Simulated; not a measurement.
GaN 7H (hcchhch) (a stacking that need not occur in nature), space group P3m1.

```xyz
14
Lattice="3.2173 0.0000 0.0000 -1.6086 2.7863 0.0000 0.0000 0.0000 18.3654" Properties=species:S:1:pos:R:3 pbc="T T T"
Ga     0.0000     0.0000    -0.0023
N      0.0000     0.0000     1.9697
Ga     0.0000     3.7150     2.6187
N      0.0000     3.7150     4.5925
Ga     0.0000     1.8575     5.2441
N      0.0000     1.8575     7.2177
Ga     0.0000     0.0000     7.8707
N      0.0000     0.0000     9.8425
Ga     0.0000     1.8575    10.4931
N      0.0000     1.8575    12.4651
Ga     0.0000     0.0000    13.1140
N      0.0000     0.0000    15.0876
Ga     0.0000     3.7150    15.7408
N      0.0000     3.7150    17.7125
```

Method: PBE (plane waves to 420 eV, PAW). Scalar-relativistic, without spin–orbit coupling; PBE gaps are too small against experiment. Its k-point mesh 9×9×2, Fermi–Dirac width 0.01 eV.

Problem. List the levels next to the gap at Γ of this cell's own (folded) zone, from the top of the valence band (the table ends after a fixed count of bands, which can cut a degenerate set).

Solution. 
```
band  E − E_v (eV)
----  ------------
v4          -0.187
v3          -0.023
v2           0.000
v1           0.000
c1           1.630
c2           2.968
c3           3.116
c4           4.071
```
